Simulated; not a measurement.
Abridged output:

```
Relaxation: its limit of steps is 50 (relax.max_steps)
Pseudopotential: Ga, paw, valence charge 13
Pseudopotential: Se, paw, valence charge 16
Crystal: 8 atoms, lattice volume = 200.934 Å³
Basis set: ecut = 500 eV, 5033 PW (Γ), exchange–correlation on 120×120×480 points (64 copies of the dense FFT grid, shifted against one another)
Bands: 70, of which v1, the nominal top of the filled ones, is band 58 counted from 1 (57 counted from 0)
Symmetry: 24 space group operations
k-points: 28 of 200
Functional: x = r2scan, c = r2scan + rvv10(b = 11.95, C = 0.0093); τ floored in thin density (d = 2e-4 eV/Å³)
SCF iter   1: F=—  HF=-37074.035419 eV  |F-HF|=—  |Δ(HF+E_count)|=         —  Δρ=6.72e-2  dr2=2.43e1  dr2_τ=4.63e-2  ethr=3.10e-3  ⟨swp⟩=6.0  Hψ=7531  notcnv=0  defer=3
SCF iter   2: F=—  HF=-37069.466939 eV  |F-HF|=—  |Δ(HF+E_count)|=    4.57e0  Δρ=2.70e-2  dr2=8.81e-1  dr2_τ=6.04e-2  ethr=3.10e-3  ⟨swp⟩=4.6  Hψ=4037  notcnv=0  defer=94
SCF 1 converged in 9 iterations: F = -37069.119926 eV  dr2 = 9.54e-8
relax step   1: F+E_penalty+E_count = -37069.11992585 eV  Δ(F+E_penalty+E_count) = +0.000e0 eV  max|allowed force component| = 2.670e-1 eV/Å  Δτ_max = 0.0000 Å  P = -1.372 GPa  Ω = 200.934 Å³  fix = [a, b, gamma]  reactions: a -2.091, b -2.091 GPa  (9 SCF iters, dr2 threshold 1.00e-7 eV, accepted)
[... steps on the carried basis left out ...]
relax step   4: F+E_penalty+E_count = -37069.12714265 eV  Δ(F+E_penalty+E_count) = -1.651e-5 eV  max|allowed force component| = 1.631e-3 eV/Å  Δτ_max = 0.0042 Å  P = -1.150 GPa  Ω = 200.783 Å³  energy of the carried Pulay correction = +3.217e-5 eV  fix = [a, b, gamma]  reactions: a -1.726, b -1.726 GPa  (7 SCF iters, dr2 threshold 5.10e-9 eV, accepted)
Crystal: 8 atoms, lattice volume = 200.783 Å³
SCF iter   1: F=—  HF=-37069.127198 eV  |F-HF|=—  |Δ(HF+E_count)|=         —  Δρ=6.18e-6  dr2=6.19e-9  dr2_τ=7.22e-10  ethr=1.07e-7  ⟨swp⟩=3.0  Hψ=11908  notcnv=0
SCF iter   2: F=—  HF=-37069.127110 eV  |F-HF|=—  |Δ(HF+E_count)|=   8.87e-5  Δρ=3.15e-6  dr2=1.93e-9  dr2_τ=6.19e-9  ethr=5.34e-12  ⟨swp⟩=3.0  Hψ=4510  notcnv=0
SCF 5 converged in 6 iterations: F = -37069.127110 eV  dr2 = 8.21e-13
SCF converged after 6 iterations
Free energy (F): -37069.127110 eV
Internal energy: -37069.127109 eV  (E = F + TS)
E sigma→0 (E₀):  -37069.127109 eV
Entropy (-TS):   -0.000000 eV (-0.000 meV/atom)
[...]
  atom   3  Ga    -0.00000000    -0.00000000     0.00161836
  atom   4  Ga     0.00000000     0.00000000     0.00161836
  atom   5  Se    -0.00000000     0.00000000     0.00044556
  atom   6  Se     0.00000000    -0.00000000     0.00044556
  atom   7  Se     0.00000000    -0.00000000    -0.00044556
  atom   8  Se    -0.00000000     0.00000000    -0.00044556
--- Stress (GPa, compression-positive) ---
       -1.726734      -0.000000      -0.000000
       -0.000000      -1.726734       0.000000
       -0.000000       0.000000       0.004237
  P = ⅓ Tr σ = -1.1497 GPa (-11.497 kbar)
--- Relaxed structure (4 steps of the walk, 4 accepted, 1 SCFs on fresh bases) ---
  cell:  # Å, volume = 200.7833 Å³
    - [3.8081404421360827, -2.8867480004099903e-11, 0.0]
    - [1.9040702210930414, 3.297946364054318, 0.0]
    - [0.0, 0.0, 15.987150300014305]
  atoms:
    - { symbol: Ga, position: [0.33333333333333326, 0.33333333333333337, 0.173878200422282] }
    - { symbol: Ga, position: [0.6666666666666665, 0.6666666666666667, 0.6738782004222821] }
    - { symbol: Ga, position: [0.6666666666666665, 0.6666666666666667, 0.8261217995777179] }
    - { symbol: Ga, position: [0.33333333333333326, 0.33333333333333337, 0.3261217995777179] }
    - { symbol: Se, position: [0.33333333333333326, 0.33333333333333337, 0.6030015628541829] }
    - { symbol: Se, position: [0.6666666666666665, 0.6666666666666667, 0.10300156285418283] }
    - { symbol: Se, position: [0.6666666666666665, 0.6666666666666667, 0.3969984371458172] }
    - { symbol: Se, position: [0.33333333333333326, 0.33333333333333337, 0.8969984371458172] }
```

Question: What was computed, and what are the main results?

Answer: GaSe, 8 atoms in the cell, with r2SCAN+rVV10 (PAW, no spin-orbit coupling), earlier PAW set. The last SCF converged to F = -37069.127110 eV, or -4633.6409 eV per atom, at a pressure of -1.15 GPa. The total energy compares only with runs of the same code, potentials and settings.

The cells carry an imposed strain or load. No phonon test of stability was made. The cell was made from GaSe in the beta-GaS type structure (space group P6_3/mmc, No. 194; layered, stacked along the Cartesian z axis) by this change: biaxial strain +1.47 %, plane normal [001], relaxed out of plane.

Keys are those of the program.
